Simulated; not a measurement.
For SrSnO3 (I4/mcm, No. 140, 10 atoms in the cell; start mp-12867; a measured phase of this formula has another space group), PBE (plane waves, PAW) gives:

| Item | Value |
|---|---|
| lattice constant a | 5.734 Å |
| lattice parameter c | 8.336 Å |

**Question.** What does PBE-D4 (plane waves, PAW) give for the same quantities?

**Answer.** 
- lattice constant a: 5.695 Å (decreases by 0.7 %)
- lattice parameter c: 8.298 Å (drops by 0.5 %)

Changes are worked out from the printed values.

Unless a cell is named, each level is at its own relaxed cell (PBE 13.71, PBE-D4 13.46 Å³/atom).

Caveats: the relaxation could not lower the start's symmetry, so the cell can be a saddle point above a distorted one (PBE, PBE-D4). The program's density-functional and Hartree–Fock values are scalar-relativistic unless marked +SOC, with PAW data made under PBE.

A start named mp-… is a Materials Project structure, which need not be a measured phase.
